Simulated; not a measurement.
Surface: Si(100) 2x1 dimer surface, one row of 4 dimers, 5 layers, bottom layer H-capped and fixed, every top atom capped by H; cell 7.7 x 15.3 Å; two neighbouring H replaced by SH; about 5 Å thick over the host's atoms, 24 atoms held; the lower dihydride is canted and the layers over it are shifted sideways by a few tenths of an Å, alike in all states. The numbers are results of PBE-D3(BJ) (plane waves to 420 eV, PAW), not measurements. k mesh 2 x 1 x 1. Some slab states were started with spin and the others were run without it. No spin-orbit coupling. Results hold for this slab, coverage and mesh. Energies are static: no zero-point or thermal part. Each state was relaxed from one prepared geometry.

One SnMe4 a cell is brought to Si(100)-2x1:H with two SH. Relaxed result near the molecule:

| atom | x (Å) | y (Å) | z (Å) |
|---|---|---|---|
| H(60) | 1.116 | 12.138 | 9.005 |
| H(61) | 4.631 | 12.137 | 9.013 |
| S(62) | 4.660 | 8.262 | 9.689 |
| H(63) | 3.356 | 8.290 | 10.101 |
| S(64) | 0.837 | 8.289 | 9.572 |
| Sn(a0) | 2.887 | 10.271 | 13.424 |
| C(a1) | 2.635 | 11.224 | 11.495 |
| H(a2) | 2.607 | 12.314 | 11.611 |
| H(a3) | 3.464 | 10.956 | 10.829 |
| H(a4) | 1.695 | 10.890 | 11.040 |
| C(a5) | 1.101 | 10.608 | 14.607 |
| H(a6) | 1.238 | 10.223 | 15.624 |
| H(a7) | 0.874 | 11.680 | 14.662 |
| H(a8) | 0.247 | 10.094 | 14.147 |
| C(a9) | 4.618 | 11.121 | 14.416 |
| H(a10) | 4.788 | 10.629 | 15.382 |
| H(a11) | 5.511 | 10.988 | 13.794 |
| H(a12) | 4.466 | 12.193 | 14.589 |
| C(a13) | 3.170 | 8.134 | 13.178 |
| H(a14) | 3.125 | 7.637 | 14.154 |
| H(a15) | 2.382 | 7.722 | 12.536 |
| H(a16) | 4.144 | 7.925 | 12.721 |

What is the adsorption energy against the free SnMe4 and the slab before, and how much of it is dispersion?

-0.31 eV (negative: bound); the D3 term gives -0.32 eV of it. Its closest contacts to the rest of the cell: H(a4)...H(60) 2.46 Å, H(a3)...H(61) 2.46 Å, H(a15)...H(63) 2.68 Å.

Here SnMe4 is tetramethyltin.
